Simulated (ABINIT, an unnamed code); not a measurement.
An ABINIT input for a self-consistent single point of MgF₂ (Amm2, 3 atoms in the cell) (DFT, PBEsol, plane waves, PAW (JTH v2.0 PBE PAW, files made for PBE)):

```
# MgF2, JTH v2.0 PBE PAW
pp_dirpath "./"
pseudos "Mg.GGA_PBE-JTH.xml, F.GGA_PBE-JTH.xml"
acell 3*1.0
rprim
         6.1318778155    0.0000000000    0.0000000000
         0.0000000000    2.6746427678    6.6057833330
         0.0000000000   -2.6746427678    6.6057833330
natom 3
ntypat 2
znucl 12 9
typat 1 2 2
xred
         0.5000000000    0.0128800000    0.0128800000
         0.0000000000    0.5622400000    0.5622400000
         0.5000000000    0.2998800000    0.2998800000
ecut 24
pawecutdg 48
pawxcdev 0
ixc -116133
occopt 1
nband 15
kptopt 1
ngkpt 7 8 8
nshiftk 1
shiftk 0 0 0
nstep 60
tolvrs 1.0e-12
prtwf 0
prtden 0
enunit 2
```

**Question.** Translate this input to the unnamed code.

**Answer.** This is the input that was run; spellings and numerical settings could be chosen otherwise.

Unnamed-code input:
```yaml
crystal:
  lattice:
    - [3.24485000, 0.00000000, 0.00000000]
    - [0.00000000, 1.41536000, 3.49563000]
    - [0.00000000, -1.41536000, 3.49563000]
  atoms:
    - { symbol: Mg, position_ang: [1.62242500, -0.00000000, 0.09004743] }
    - { symbol: F, position_ang: [0.00000000, -0.00000000, 3.93076602] }
    - { symbol: F, position_ang: [1.62242500, 0.00000000, 2.09653905] }
basis:
  ecutwfc: 420.0 eV
kpoints:
  mp_grid: { grid: [7, 8, 8] }
hamiltonian:
  xc: pbesol
  pseudopotentials: { paw: { folder: ./paw }, kind: paw }
scf:
  occupations: { method: fixed }
output:
  forces: true
  eigenvalues: true
  stress: true
```

Basis settings and potentials, where a program has them, do not carry over. This input uses DFT, PBEsol, plane waves, PAW files made with PBE.

The starting cell comes from a database of computed structures (which also holds hypothetical and non-ambient phases and stackings), without a prior relaxation at this level.
